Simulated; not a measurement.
Response to strain in CdSe

Start from CdSe in the wurtzite structure (space group P6_3mc, No. 186; a = 4.383 Å, c = 7.154 Å). Axes: x lies along a and z along c of the hexagonal cell.

Strains are applied to the cell and any free atomic positions relax.

The values are results of PBE, scalar-relativistic without spin-orbit coupling, not measurements.

Candidates:
(a) uniaxial strain ε_zz = +1.80 %
(b) uniaxial strain ε_zz = +1.20 %
(c) uniaxial strain ε_zz = +0.60 %
(d) uniaxial strain ε_zz = +3.00 %

Notes on the quantities. energy relative to the base: free energy F.

### Question
Order them by energy relative to the base, lowest first.

### Answer
(c) uniaxial strain ε_zz = +0.60 % (+0.2 meV/atom), (b) uniaxial strain ε_zz = +1.20 % (+1.0 meV/atom), (a) uniaxial strain ε_zz = +1.80 % (+2.2 meV/atom), (d) uniaxial strain ε_zz = +3.00 % (+6.0 meV/atom)

Stability against distortions was not tested.
